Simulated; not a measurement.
The parent structure is Ca in the fcc (Cu type) structure (space group Fm-3m, No. 225; a = 5.4552 Å).

Modification: K takes the place of Ca on all its sites; the structure is relaxed again.

Levels (PAW): PBEsol (420 eV, no spin-orbit coupling); r2SCAN (500 eV, spin-orbit coupling left out).

The geometry is relaxed with PBEsol.

```
Property          Result
---------------  -------
PBEsol pressure  0.0 GPa
```

Task: What does r2SCAN give at this geometry for the pressure?

Result: The pressure goes from zero to 0.3 GPa.

Single points use the geometry relaxed with PBEsol. Their cutoffs differ, which shifts pressures a little. Whether these cells are dynamically stable was not tested. For K in this form, whether it has been made was not checked. This is not the structure that K has at room temperature and ambient pressure.
